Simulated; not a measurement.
Given:

```
CsLiPb2Cl6
1.0
    5.68996     0.00000     0.00000
    0.00000     5.68996     0.00000
    0.00000     0.00000    11.40740
Cs Li Pb Cl
1 1 2 6
Direct
  0.00000   0.00000   0.00000
  0.00000   0.00000   0.50000
  0.50000   0.50000   0.25545
  0.50000   0.50000   0.74455
  0.00000   0.50000   0.26979
  0.00000   0.50000   0.73021
  0.50000   0.50000   0.00000
  0.50000   0.50000   0.50000
  0.50000   0.00000   0.26979
  0.50000   0.00000   0.73021
```

No spin polarisation.

The values are results of PBE, scalar-relativistic without spin-orbit coupling, not measurements. Settings: 6×6×3 k-points, 0.05 eV Fermi–Dirac smearing.

Q: Predict the gap character (in this cell's own zone, which can be folded).

A: Direct at M.

Q: What band gap does the calculation give?

A: 2.24 eV.

These are small ordered cells, not random alloys; other orderings at the same x differ. With Pb present, leaving out spin-orbit coupling can shift gaps and masses markedly. No symmetry-breaking start was tried, so stability is untested.
